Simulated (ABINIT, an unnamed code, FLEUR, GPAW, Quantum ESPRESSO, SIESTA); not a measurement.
**Code comparison for AlB2 (P6/mmm, 3 atoms in the cell)**

Self-consistent single point, at a second geometry (lattice scaled by 0.98). First geometry:

```
CELL_PARAMETERS angstrom
      2.98931     0.00000     0.00000
     -1.49465     2.58881     0.00000
      0.00000     0.00000     3.26026
ATOMIC_POSITIONS crystal
  Al 0.00000 0.00000 0.00000
  B  0.66667 0.33333 0.50000
  B  0.33333 0.66667 0.50000
```

Shared settings, as the unnamed code writes them: kpoints.mp_grid.grid = 17 17 13; scf.occupations.method = fermi_dirac; scf.occupations.width = 0.0037 Ry. Potentials and cutoffs stand in the table.

| code | model | ΔF from the first geometry (meV/atom) | pressure (GPa) | cutoff |
|---|---|---|---|---|
| Quantum ESPRESSO | PBE, GBRV 1.5 ultrasoft (PBE) pseudopotentials | 33.3 | 18.05 | 40 Ry |
| GPAW | PBE, GPAW PAW datasets PBE (gpaw-data 1.0.1) | 34.5 | – | 950 eV |
| ABINIT | PBE, norm-conserving pseudopotentials (PseudoDojo nc-sr-05 PBE standard) | 31.5 | 17.40 | 38 Ha |
| unnamed code | PBE, default PAW files | 32.7 | 17.62 | 30.9 Ry |
| FLEUR | PBE, all-electron FLAPW (FLEUR), scalar-relativistic valence | 33.9 | – | Kmax 4 1/bohr |
| SIESTA | GGA PBE, numerical atomic orbitals DZP, PseudoDojo PBE standard norm-conserving potentials (rewritten from UPF to PSML) | 37.3 | 19.39 | grid 350 Ry |

A dash marks a value that a program does not give, or that is left out as unsure.

The spread over the programs that give each value: ΔF from the first geometry within 5.8 meV/atom; pressure within 1.99 GPa.

SIESTA uses small atom-centred bases, whose incompleteness enters pressures, forces and empty levels differently from a plane-wave cutoff. FLEUR treats all electrons, but the usual bases taken here (sphere radii, linearisation, local orbitals, empty states) were not tested for convergence, so the values are no reference for the others. The unnamed code's pressure is given at a fixed set of plane waves, as the other plane-wave codes print theirs; with its correction for the finite basis it is 17.88 GPa (the shift of 0.26 GPa shows how far the cutoff is from converged). The pressure of GPAW is left out: its cutoff lies under the one at which its stress was checked. In the pressure, SIESTA (by 1.77) lies more than 1 GPa from the median of the plane-wave programs.

The starting cell comes from a database of computed structures (which also holds hypothetical and non-ambient phases and stackings), without a prior relaxation at this level. Its lattice was rescaled by a random factor within 2.5 % of one. For this run, on top of that: lattice scaled by 0.98.

Keys are those of the unnamed code.
